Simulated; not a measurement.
Cubic perovskite SrHfO3 (cubic high-temperature phase) was calculated with r²SCANh (PAW).

Input file:

Input:
```yaml
crystal:
  lattice:
    - [4.1138, 0.0, 0.0]
    - [0.0, 4.1138, 0.0]
    - [0.0, 0.0, 4.1138]
  atoms:
    - { symbol: O, position: [0.5, 0.0, 0.0] }
    - { symbol: O, position: [0.0, 0.5, 0.0] }
    - { symbol: O, position: [0.0, 0.0, 0.5] }
    - { symbol: Sr, position: [0.5, 0.5, 0.5] }
    - { symbol: Hf, position: [0.0, 0.0, 0.0] }
basis:
  ecutwfc: 520
  ecutrho_ratio: 4
  xc_grid: 3
kpoints:
  mp_grid: { grid: [6, 6, 6] }
hamiltonian:
  xc: r2scanh
  dispersion: none
  pseudopotentials: { kind: paw }
scf:
  occupations: { method: fermi_dirac, width: 0.01 }
  convergence: { dr2_threshold: 0.0000000005 }
output:
  forces: true
  stress: true
  eigenvalues: true
```

Output (set-up and result lines):

```
WARN output.stress: scf.exx.energy_threshold = 1e-6 eV is looser than the 5e-8 eV advised for a stress under a hybrid functional (1e-8 eV for each atom of the …
Crystal: 5 atoms, lattice volume = 69.619 Å³
Basis set: ecut = 520 eV, 1863 PW (Γ), exchange–correlation on 96×96×96 points (27 copies of the dense FFT grid, shifted against one another)
Bands: 33, of which v1, the nominal top of the filled ones, is band 27 counted from 1 (26 counted from 0)
Symmetry: 48 space group operations
Space group: Pm-3m (ITA 221), of the structure as read, at distance tolerance 4.1e-5 Å
k-points: 20 of 216
Functional: x = r2scan, c = r2scan; τ floored in thin density (d = 2e-4 eV/Å³), warm-up for x = 0.9 r2scan + 0.1 exact, c = r2scan; τ floored in thin density (d = 2e-4 eV/Å³)
SCF iter   1: F=—  HF=-21004.102548 eV  |F-HF|=—  |Δ(HF+E_count)|=         —  Δρ=8.55e-3  dr2=4.80e-2  dr2_τ=2.38e-1
SCF iter   2: F=—  HF=-21004.203661 eV  |F-HF|=—  |Δ(HF+E_count)|=   1.01e-1  Δρ=4.90e-3  dr2=5.53e-3  dr2_τ=2.81e-3
  ...
Crystal: 5 atoms, lattice volume = 69.619 Å³
Initial density: handed on by an earlier stage of this run
Functional: x = 0.9 r2scan + 0.1 exact, c = r2scan; τ floored in thin density (d = 2e-4 eV/Å³)
Crystal: 5 atoms, lattice volume = 69.619 Å³
SCF iter   4: F=—  HF=-21001.860871 eV  |F-HF|=—  |Δ(HF+E_count)|=   3.69e-8  Δρ=9.62e-7  dr2=1.93e-10  dr2_τ=7.84e-11
SCF iter   5: F=-21001.860871 eV  HF=-21001.860871 eV  |F-HF|=3.64e-11  |Δ(HF+E_count)|=  6.55e-11  Δρ=4.03e-7  dr2=7.90e-11  dr2_τ=9.60e-12
SCF 3 converged in 5 iterations: F = -21001.860871 eV  dr2 = 7.90e-11
Free energy (F): -21001.860871 eV
Internal energy: -21001.860871 eV  (E = F + TS)
E sigma→0 (E₀):  -21001.860871 eV
Fermi energy:    12.723865 eV
--- Forces (eV/Å), atoms counted from 1 ---
  atom   1  O      0.00000000    -0.00000000     0.00000000
  atom   2  O      0.00000000    -0.00000000     0.00000000
  atom   3  O      0.00000000     0.00000000    -0.00000000
  atom   4  Sr     0.00000000    -0.00000000     0.00000000
  atom   5  Hf    -0.00000000     0.00000000    -0.00000000
--- Stress (GPa, compression-positive) ---
       -0.285114       0.000000       0.000000
        0.000000      -0.285114       0.000000
        0.000000       0.000000      -0.285114
  P = ⅓ Tr σ = -0.2851 GPa (-2.851 kbar)
```

The PAW data were made under PBE.

Note: held by symmetry at 0 K, a high-temperature phase can be a saddle point. Note: cell and atoms aren't relaxed at this level (pressure -0.3 GPa).

The result took about 3 core-minutes (a rough figure).
